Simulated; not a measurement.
# What strain tensor (xx, yy, zz, yz, xz, xy) = (+0.98, −0.47, −0.47, +0.99, −0.60, −0.27) % does to AlNi

The parent structure is AlNi in the CsCl type structure (space group Pm-3m, No. 221; a = 2.8930 Å; non-magnetic). Axes: x, y, z lie along the cube axes.

It is then changed as follows: strain tensor (xx, yy, zz, yz, xz, xy) = (+0.98, −0.47, −0.47, +0.99, −0.60, −0.27) %, atoms relaxed at fixed cell.

Computed with PBE (PAW, no spin-orbit coupling). Γ-centred 16×16×16 mesh, Fermi–Dirac width 0.05 eV.

The volume per atom stays 12.11 Å³ and the space group changes from Pm-3m (No. 221) to P-1 (No. 2). The shortest interatomic distance decreases by 0.021 Å (2.505 Å → 2.484 Å) and the energy goes up by 2.8 meV/atom. The pressure (mean of the normal stresses, compression positive) hardly moves (0.0 GPa against 0.1 GPa) and the band gap remains zero. The stress (xx, yy, zz, yz, xz, xy; compression positive) comes out as (-0.6, 0.4, 0.4, -2.2, 1.3, 0.5) GPa (rough).

Final structure:

```
AlNi
1.0
    2.92140    -0.00781    -0.01736
   -0.00781     2.87945     0.02850
   -0.01736     0.02850     2.87945
Al Ni
1 1
Direct
  0.00000   0.00000   0.00000
  0.50000   0.50000   0.50000
```

Without a gap, meshes like the base's 16×16×16 leave anisotropic stresses uncertain by several tenths of a GPa, and small strain energies with them. No phonon test of stability was made. Starting moments died away, wholly or in part, for the base; another magnetic solution may exist. All final runs are without spin polarisation.
